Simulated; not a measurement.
## OH on the 1x1 (101) surface of anatase TiO2 (cut with top plane O), one in a 2x1 cell, started at the site 'bridge O-O (span 2.8 Å)'

These are r2SCAN, at the PBE geometry and the start's symmetry (plane waves to 500 eV, PAW) values and carry that method's errors.

Set-up: 38 atoms, 9.4 Å thick at the start under the adsorbate (thin: gaps and levels are the slab's own); mesh 3x4x1; 0.01 eV smearing; dipole correction on; single point; no symmetry held, on the structure that PBE left; spin-polarised, ending with about 1.0 μB a cell; orders that need a larger cell were not tried, no spin-orbit, no U, no dispersion correction. The program's check for a lower electronic state was not made. At the end it is bonded to Ti. In PBE this state lies 0.06 eV over the lowest of the starts that converged ('top O #2').

| Quantity | Value |
|---|---|
| adsorption energy against H2O(g) − ½ H2(g) at the same level | 2.17 eV |
| gap of the slab on its k-mesh | 1.37 eV |
| highest filled level below the top vacuum level | 7.30 eV |
| change of the step from the bottom to the top vacuum level, against the clean slab | -0.53 eV |
| height of the binding atom over the mean of the host atoms within 0.3 Å of the top one | 1.247 Å |
| magnetic moment of the cell | 1.00 μB |
| nearest host atoms of the binding atom | Ti at 2.07 Å, O at 2.16 Å, O at 2.74 Å |
| note | in the relaxation the adsorbate left its starting site by 1.0 Å |
| cost | around 10 core-minutes (rough) |

A negative adsorption energy means that the adsorbate is more stable on the surface than in its reference.
